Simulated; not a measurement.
**Pt: response to strain**

Take Pt in the fcc (Cu type) structure (space group Fm-3m, No. 225; a = 3.972 Å; relaxed with 0.1 eV smearing) as the base. Axes: x, y, z lie along the cube axes.

Strains are applied to the cell and any free atomic positions relax; under biaxial strain the out-of-plane vector relaxes too; under stress the whole cell relaxes.

Levels (PAW): PBE (420 eV, without spin-orbit coupling); r2SCAN (500 eV, no SOC); PBE+SOC (420 eV, noncollinear with spin-orbit coupling).

Pressures by level, all at the geometries relaxed with PBE:

```json
[
 {"case": "base", "PBE": "0.0 GPa", "r2SCAN": "-5.8 GPa", "PBE+SOC": "0.3 GPa"},
 {"case": "biaxial strain −4.02 %, plane normal [001], relaxed out of plane", "PBE": "8.3 GPa", "r2SCAN": "2.3 GPa", "PBE+SOC": "8.6 GPa"},
 {"case": "biaxial strain −2.48 %, plane normal [111], relaxed out of plane", "PBE": "6.2 GPa", "r2SCAN": "0.2 GPa", "PBE+SOC": "6.5 GPa"},
 {"case": "isotropic strain +2.20 %", "PBE": "-13.4 GPa", "r2SCAN": "-18.7 GPa", "PBE+SOC": "-13.0 GPa"},
 {"case": "uniaxial stress, 3 GPa tension along x", "PBE": "-1.0 GPa", "r2SCAN": "-6.8 GPa", "PBE+SOC": "-0.6 GPa"},
 {"case": "tensor shear ε_xz = −3.25 %", "PBE": "1.1 GPa", "r2SCAN": "-4.7 GPa", "PBE+SOC": "1.4 GPa"}
]
```

Single points use the geometry relaxed with PBE. Their cutoffs differ, which shifts pressures a little. Differences between runs with and without spin-orbit coupling are approximate. Beyond what the load breaks, stability against distortions was not tested. The runs without spin-orbit coupling are not spin-polarised. Pt lies near a magnetic instability that expansion can trigger; it was not tested.
